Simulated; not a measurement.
Defect migration in silicon with all lengths changed by +1 %: interstitial As, charge state -1. Method: PBE, PAW (plane waves to 420 eV).

64-site cell at the strained lattice (strain from the relaxed PBE one, atoms relaxed), a 2×2×2 k-point mesh shifted by half a step, smearing 0.01 eV, spin-restricted, no finite-size correction. Static, classical nuclei. The charge state is imposed; whether it is stable for some Fermi level was not computed. Sites that were not tried may lie lower.

The step: one As atom jumps by itself; the atom moves 1.24 Å along (-0.01, 0.16, -0.16) of the unit cell; the moving atom starts with neighbours 2 Si at 2.30, 2 Si at 2.63, 2 Si at 2.92 Å and ends with 2 Si at 2.30, 2 Si at 2.63, 2 Si at 2.92 Å. On the band's own sampling the forward barrier is 0.057 eV. Harmonic modes of the moving As atom alone, all others held, come from finite differences of 0.015 Å. The saddle point's order was not checked, and it lies on a symmetry element of the cell, where a band can be held.

### Question
Give the atom's modes at both geometries.

### Answer
start 2.5, 5.2, 7.5 THz; saddle point 1.2i, 5.2 and 7.5 THz.

### Question
What attempt frequency and zero-point change of the barrier follow from these modes alone?

### Answer
ν = (2.5 × 5.2 × 7.5) / (5.2 × 7.5) ≈ 2.5 THz. The zero-point energy changes the barrier by h/2 × (12.7 − 15.2) THz = -0.005 eV. One atom's modes give a rough prefactor, not that of the whole cell.
